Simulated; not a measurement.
Terminations of the (100) surface of fcc Cu, measured from the surface 'clean 1x1'. Atoms come from or go to: Al: fcc Al, Cr: bcc Cr, antiferromagnetic, Cu: fcc Cu, F: ½ F2(g), Fe: bcc Fe, ferromagnetic, Ga: alpha gallium, I: ½ I2(g), Mn: fcc-type Mn, layered antiferromagnet, Rh: fcc Rh, Si: silicon, Sn: beta tin. ΔE is the energy of forming the row's surface from that one (negative: more stable at these reservoirs); the vacuum level's shift is aligned on the shared bottom. No zero-point or thermal terms. These are constructed structures in small cells; real faces may alloy, dewet or reconstruct in larger ones, and not all known structures of the face are among them. Slabs of about 9 Å with all that they carry, Fermi-Dirac smearing of 0.1 eV. Bottom of the slabs: a bare face, its two planes held. Relaxed from the named starts with such symmetry as they have, on meshes of like density; energies extrapolated to zero smearing; no spin-orbit coupling, no U. Spin-polarised runs, if any, are marked in brackets, and their order is one that fits the cell (with one magnetic atom a cell, antiferromagnetic order within the layer is left out, which would lower the energy of Cr and may lower that of Mn); the others ran without spin. A dash marks a value that is undefined for that row (no clear gap, or no work function of a gapped slab) or was not read reliably on its mesh.

Computed with PBE (plane waves to 420 eV, PAW).

```csv
surface,atoms added per 1x1,ΔE per 1x1 (eV),shift of the vacuum level (eV),work function (eV)
a pseudomorphic layer of Rh in the host's stacking,+1 Rh,…,0.69,5.22
"a pseudomorphic layer of Fe in the host's stacking [spin, 2.9 μB a cell]",+1 Fe,0.65,-0.01,4.51
"c(2x2) layer of Sn, one a cell, on the site that continues the host's stacking",+0.5 Sn,-0.31,-0.11,4.43
"p(2x2), one Cu adatom",+0.25 Cu,0.16,-0.46,4.07
"a pseudomorphic layer of Mn in the host's stacking [spin, 3.8 μB a cell]",+1 Mn,…,-0.30,4.23
a layer of Ga in place of the second plane,"-1 Cu, +1 Ga",0.02,0.21,4.77
"c(2x2) layer of F, one a cell, on the site that continues the host's stacking",+0.5 F,…,1.59,6.15
"c(2x2) surface alloy, Sn on one Cu site of the top plane","-0.5 Cu, +0.5 Sn",…,-0.34,4.21
"a pseudomorphic layer of Cr in the host's stacking [spin start, ended non-magnetic]",+1 Cr,1.34,0.55,5.04
a pseudomorphic layer of Al in the host's stacking,+1 Al,-0.14,-0.07,4.48
"c(2x2) layer of I, one a cell, on the site that continues the host's stacking",+0.5 I,…,-0.06,4.49
a layer of Si in place of the third plane,"-1 Cu, +1 Si",0.30,0.09,4.52
```

Q: Complete the blanks.

A: 
- a pseudomorphic layer of Rh in the host's stacking, ΔE per 1x1 (eV): 0.49
- a pseudomorphic layer of Mn in the host's stacking [spin, 3.8 μB a cell], ΔE per 1x1 (eV): 0.74
- c(2x2) layer of F, one a cell, on the site that continues the host's stacking, ΔE per 1x1 (eV): -1.38
- c(2x2) surface alloy, Sn on one Cu site of the top plane, ΔE per 1x1 (eV): -0.36
- c(2x2) layer of I, one a cell, on the site that continues the host's stacking, ΔE per 1x1 (eV): -0.58
